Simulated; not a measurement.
Seebeck coefficient (μV/K, mean over directions) of n-type 2H-SiC (wurtzite, P6_3mc) against carrier density, PBE with spin-orbit coupling, rigid bands. Computed gap 2.27 eV; densities at which minority carriers matter at this gap, or further valleys turn the trend, are left out. Conductivity mass 0.36 mₑ (harmonic mean over directions), N_c = 1.1e19 cm⁻³ at 300 K.

```json
[
 {"electron density": "1e16 cm⁻³", "300 K": "-822", "500 K": "-888", "800 K": "-951"},
 {"electron density": "1e17 cm⁻³", "300 K": "-623", "500 K": "-690", "800 K": "-753"},
 {"electron density": "1e18 cm⁻³", "300 K": "-425", "500 K": "[?]", "800 K": "[?]"},
 {"electron density": "3e18 cm⁻³", "300 K": "-332", "500 K": "-397", "800 K": "-460"},
 {"electron density": "1e19 cm⁻³", "300 K": "-233", "500 K": "-296", "800 K": "-358"},
 {"electron density": "3e19 cm⁻³", "300 K": "-150", "500 K": "-207", "800 K": "-266"},
 {"electron density": "1e20 cm⁻³", "300 K": "-79", "500 K": "-122", "800 K": "-173"},
 {"electron density": "3e20 cm⁻³", "300 K": "-40", "500 K": "-66", "800 K": "-107"},
 {"electron density": "1e21 cm⁻³", "300 K": "-33", "500 K": "-54", "800 K": "[?]"}
]
```

Fill in the missing entries.


- 1e18 cm⁻³, 500 K: -492
- 1e18 cm⁻³, 800 K: -554
- 1e21 cm⁻³, 800 K: -86

Rigid bands with a gap fixed in temperature, one relaxation time for all states, no polarons or phonon drag, and whether or not such doping can be reached. Geometry: cell and atoms relaxed with PBEsol.
